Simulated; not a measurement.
Take MoSe2 in the 2H-MoS2 type structure (space group P6_3/mmc, No. 194; a = 3.305 Å, c = 13.096 Å; layered, stacked along the Cartesian z axis) as the base.

The other end (x = 1) is MoS₂ (space group P6_3/mmc, No. 194; layered, stacked along the Cartesian z axis): 18.07 Å³/atom, gap 1.01 eV.

Calculations: unnamed code, r2SCAN+rVV10, PAW, cutoff 500 eV, scalar-relativistic without spin-orbit coupling.

Base values:

The valence-band top at Γ is 0.00, -0.98, -1.03 eV.

One thing is altered: S replaces 37.5 % of the Se, ordered in a cell of 12 atoms (starting symmetry P3m1) and fully relaxed.

Starting cell:

```yaml
crystal:
  lattice:
    - [-1.62648, -2.81714, 0.00000]
    - [-1.62648, 2.81714, 0.00000]
    - [0.00000, 0.00000, -25.77588]
  atoms:
    - { symbol: Mo, position: [0.66667, 0.33333, 0.87500] }
    - { symbol: Mo, position: [0.66667, 0.33333, 0.37500] }
    - { symbol: Mo, position: [0.33333, 0.66667, 0.62500] }
    - { symbol: Mo, position: [0.33333, 0.66667, 0.12500] }
    - { symbol: S, position: [0.66667, 0.33333, 0.68828] }
    - { symbol: Se, position: [0.66667, 0.33333, 0.18828] }
    - { symbol: Se, position: [0.33333, 0.66667, 0.93828] }
    - { symbol: S, position: [0.33333, 0.66667, 0.43828] }
    - { symbol: S, position: [0.33333, 0.66667, 0.81172] }
    - { symbol: Se, position: [0.33333, 0.66667, 0.31172] }
    - { symbol: Se, position: [0.66667, 0.33333, 0.56172] }
    - { symbol: Se, position: [0.66667, 0.33333, 0.06172] }
```

**Question.** What does the calculation give for the valence-band top at Γ after the change?

**Answer.** The valence-band top at Γ (three highest levels, from the VBM) goes from 0.00, -0.98, -1.03 eV to 0.00, -0.54, -0.76 eV. The altered cell holds four layers instead of two, so states from the base cell's A point fold onto Γ. The lower two levels therefore can't be compared one to one, and their shift is not an effect of S alone.

**Question.** Predict the new deviation of the volume from the linear.

**Answer.** The deviation of the volume from the linear (Vegard-type) interpolation comes out as -0.2 %.

These are small ordered cells, not random alloys; other orderings at the same x differ. Whether these cells are dynamically stable was not tested.
